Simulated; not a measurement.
## A computed series for KNbO3: pressure series

Start from KNbO3 (space group P4mm, No. 99; a = 3.9927 Å, c = 4.2227 Å).

Cell and atoms are relaxed at each pressure.

The values are results of PBE, PAW, 420 eV (no SOC), not measurements.

Two rows of this table had their results exchanged by mistake.

```json
[
 {"pressure": "pressure −2 GPa", "volume per atom (Å³)": "16.61", "shortest distance (Å)": "1.792", "band gap": "1.64 eV"},
 {"pressure": "pressure −1 GPa", "volume per atom (Å³)": "13.83", "shortest distance (Å)": "1.816", "band gap": "1.61 eV"},
 {"pressure": "pressure 1.8 GPa", "volume per atom (Å³)": "10.95", "shortest distance (Å)": "1.842", "band gap": "1.88 eV"},
 {"pressure": "pressure 9 GPa", "volume per atom (Å³)": "12.53", "shortest distance (Å)": "1.875", "band gap": "1.65 eV"},
 {"pressure": "pressure 18 GPa", "volume per atom (Å³)": "12.01", "shortest distance (Å)": "1.888", "band gap": "1.71 eV"},
 {"pressure": "pressure 30 GPa", "volume per atom (Å³)": "11.48", "shortest distance (Å)": "1.877", "band gap": "1.79 eV"},
 {"pressure": "pressure 45 GPa", "volume per atom (Å³)": "13.18", "shortest distance (Å)": "1.847", "band gap": "1.60 eV"},
 {"pressure": "pressure 60 GPa", "volume per atom (Å³)": "10.49", "shortest distance (Å)": "1.808", "band gap": "1.95 eV"}
]
```

Q: Which two?

A: The rows for pressure 1.8 GPa and pressure 45 GPa: the volume has to fall steadily with pressure, so 13.18 Å³ belongs to pressure 1.8 GPa and 10.95 Å³ to pressure 45 GPa.

Load acts through the strain it causes; cell and atoms are relaxed under it. Whether these cells are dynamically stable was not tested. No other phases were tried under pressure. This is not the structure that KNbO3 has at room temperature and ambient pressure.
